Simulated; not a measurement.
Levels about the gap of amorphous gallium oxide (Ga28O42) (70 atoms in a cell of 904 Å³, 4.82 g/cm³; zone centre alone, so wide bands show as single levels with stretches between that a denser mesh fills), at the geometry that PBE relaxed, where it gives 1.0 GPa on a denser mesh. The participation number counts the atoms over which a state spreads; weights are charges in smoothed Voronoi cells. The levels come from a single point, so bond lengths are those of that geometry. Method of the levels: PBE, scalar-relativistic without spin-orbit coupling. Sampling: the zone centre alone; Fermi-Dirac width 0.02 eV; no spin polarisation. At PBE the levels at the filled edge of the gap are localised (band-tail or defect states), and the nearest spread-out levels lie 2.0 eV apart at the zone centre.

Preparation: random packing, a CHGNet melt and quench, and a DFT relaxation. O atoms were pushed apart under 1.9 Å during the dynamics, to hinder bonds among them. The hot cell started wider than the set density and was brought back towards it in steps. It is the lowest in DFT energy of 2 quenches. It is a model cell: composition and starting density were chosen by hand, and all elements were melted together. No dispersion term was used. Its density started from a set value of 4.82 and ended at 4.82 g/cm³. Cooling (nominally 88 K/ps over its main leg) ran many orders faster than in experiment, which tends to leave more defects and strain. Values belong to this one cell and scatter from quench to quench. The volume was held where the preparation left it, at a PBE pressure of 1.0 GPa. Stress components on the final sampling reach 1.7 GPa.

| E - E(highest filled), eV | filling | participation number | largest on | weight O | weight Ga |
|---|---|---|---|---|---|
| -0.63 | filled | 18.0 | O, 3 neighbours | 0.95 | 0.05 |
| -0.54 | filled | 14.3 | O, 3 neighbours | 0.93 | 0.07 |
| -0.53 | filled | 11.1 | O, 2 neighbours | 0.94 | 0.06 |
| -0.46 | filled | 7.8 | O, 2 neighbours | 0.94 | 0.06 |
| -0.42 | filled | 5.7 | O, 3 neighbours | 0.95 | 0.05 |
| -0.34 | filled | 10.6 | O, 2 neighbours | 0.94 | 0.06 |
| 0.00 | filled | 3.4 | O, 2 neighbours | 0.94 | 0.06 |
| 1.50 | empty | 67.4 | Ga, 4 neighbours | 0.55 | 0.45 |
| 3.91 | empty | 25.4 | Ga, 4 neighbours | 0.56 | 0.44 |
| 3.97 | empty | 46.0 | Ga, 4 neighbours | 0.58 | 0.42 |
| 4.12 | empty | 47.9 | Ga, 4 neighbours | 0.59 | 0.41 |
| 4.16 | empty | 38.3 | Ga, 4 neighbours | 0.58 | 0.42 |
| 4.30 | empty | 51.0 | Ga, 5 neighbours | 0.58 | 0.42 |
| 4.46 | empty | 43.2 | Ga, 4 neighbours | 0.58 | 0.42 |

Most localised among these is the filled level at +0.00 eV, on a O atom, which has 2 neighbours (Ga 1.80 Å, Ga 1.84 Å).
